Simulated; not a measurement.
Fermi-surface data of Nb under load (space group I4/mmm)

Input:

```yaml
crystal:
  lattice:
    - [-1.64477, 1.64477, 1.61036]
    - [1.64477, -1.64477, 1.61036]
    - [1.64477, 1.64477, -1.61036]
  atoms:
    - { symbol: Nb, position: [0.00000, 0.00000, 0.00000] }
```

Calculation: PBEsol with spin-orbit coupling, rigid bands (plane waves, PAW). Condition of this run: uniaxial stress zz = 3 GPa (compression positive) with spin-orbit coupling (the target of the relaxation). Cell: cell and atoms relaxed with PBEsol, then loaded as said.

| Quantity | Value |
|---|---|
| density of states at the Fermi level | 1.43 states/(eV·cell), both spins |
| bare Sommerfeld coefficient | 3.4 mJ/(mol of atoms·K²) |
| Drude plasma energy | 9.3 (x), 9.3 (y), 9.5 (z) eV |
| root-mean-square Fermi velocity | 6.4e5 m/s |
| resistivity times τ | 5.6 (x), 5.6 (y), 5.4 (z) ×10⁻²² Ω·m·s |
| resistivity times mean free path | 3.8 (x), 3.8 (y), 3.7 (z) ×10⁻¹⁶ Ω·m² |

A metal at this level (no band gap); rigid bands, thermally averaged at 300 K, both spins. τ is one relaxation time for all states; the product of resistivity and mean free path takes one path for all states instead.
